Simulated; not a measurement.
# Si (diamond structure), cut as [111] wire, round, 1.02 nm across, 2 periods a cell, H-ended

Cell contents Si76H60 (136 atoms). The cell is periodic, with vacuum round the object.

These are PBE, support functions at accuracy medium on the grid of 420 eV (PAW) values and carry that method's errors.

Basis: localised support functions (accuracy medium) on a full density matrix. k-points: zone centre alone; occupations: fixed; spin polarisation not allowed. Scalar-relativistic, no spin-orbit coupling.

 The period along the axis is held at the bulk value.

```
Quantity                                                                                           Value
--------------------------------------------------------  ----------------------------------------------
change of bonding against the cut                                                                   none
number of neighbours within 2.827 Å (ending not counted)  2 for 12 atoms, 3 for 36 atoms, 4 for 28 atoms
mean Si-Si distance (least to greatest)                                         2.360 Å (2.353 to 2.367)
cost of relaxation and final run                                             very roughly 0.6 core-hours
```
